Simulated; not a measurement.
Consider a 12-atom supercell of RuO2 in the rutile structure (space group P4_2/mnm, No. 136) at its relaxed geometry.

```xyz
12
Lattice="4.5234 0.0000 -3.1190 0.0000 4.5234 -3.1190 0.0000 4.5234 3.1190" Properties=species:S:1:pos:R:3 pbc="T T T"
Ru     2.2617     6.7851    -1.5595
Ru     2.2617     2.2617    -1.5595
Ru     0.0000     0.0000     0.0000
Ru     0.0000     4.5234     0.0000
O      3.6444     3.6444    -4.6785
O      3.6444     3.6444    -1.5595
O      1.3827     3.1407     0.0000
O      1.3827     3.1407    -3.1190
O      3.1407     5.9061    -3.1190
O      3.1407     1.3827    -3.1190
O      0.8790     5.4024    -1.5595
O      0.8790     5.4024     1.5595
```

All numbers come from PBE (PAW, no SOC).

Before the change:

| Item | Result |
|---|---|
| Mean distance from the defect site to its nearest host atoms | 1.96 Å |
| Pressure | 0.0 GPa |

One thing is altered: one Ru atom is replaced by Ga, atoms relaxed at fixed cell, starting from a slightly rattled geometry.

Tabulated Pauling electronegativity and covalent radius: Ru 2.20, 1.46 Å; Ga 1.81, 1.22 Å.

### Question
Predict the new mean distance from the defect site to its nearest host atoms, pressure and largest displacement of a host atom from its site in the perfect cell.

### Answer
The mean distance from the defect site to its nearest host atoms goes up by 0.04 Å, from 1.96 Å to 2.00 Å; the pressure goes from zero to -0.9 GPa; the largest displacement of a host atom from its site in the perfect cell comes out as 0.04 Å.

The cell is small, so the values are those of an ordered compound at a high defect concentration; dilute-limit values will differ. No Hubbard U is applied, and correlation can decide whether such a compound is a metal. All final runs are without spin polarisation. The defect cell is not spin-polarised.
